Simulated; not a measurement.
Start from W in the bcc (W type) structure (space group Im-3m, No. 229).

```xyz
1
Lattice="-1.5918 1.5918 1.5918 1.5918 -1.5918 1.5918 1.5918 1.5918 -1.5918" Properties=species:S:1:pos:R:3 pbc="T T T"
W      0.0000     0.0000     0.0000
```

The other end (x = 1) is Ta in the bcc (W type) structure (space group Im-3m, No. 229): 18.29 Å³/atom, gap zero.

Method: DFT with PBE, PAW potentials and a 420 eV plane-wave cutoff, no SOC.

For the base:

- Shortest interatomic distance = 2.757 Å

One thing is altered: Ta replaces 75.0 % of the W, ordered in a cell of 4 atoms (starting symmetry Cmmm) and fully relaxed.

Tabulated Pauling electronegativity and covalent radius: W 2.36, 1.62 Å; Ta 1.50, 1.70 Å.

Starting cell:

```
Ta3W
1.0
   -1.64331     1.64331    -1.64331
    1.64331    -1.64331    -1.64331
   -6.57324    -6.57324     0.00000
W Ta
1 3
Direct
  0.00000   0.00000   0.00000
  0.50000   0.50000   0.75000
  0.00000   0.00000   0.50000
  0.50000   0.50000   0.25000
```

**Question.** What happens to the mixing energy?

**Answer.** The mixing energy comes out as -0.02 eV/atom (to 0.01 eV only: unlike meshes or grids).

**Question.** What does the calculation give for the shortest interatomic distance after the change?

**Answer.** The shortest interatomic distance goes up by 0.020 Å to 2.777 Å.

These are small ordered cells, not random alloys; other orderings at the same x differ. Stability against distortions was not tested. The final runs are not spin-polarised. An odd electron count without spin: Ta3W.
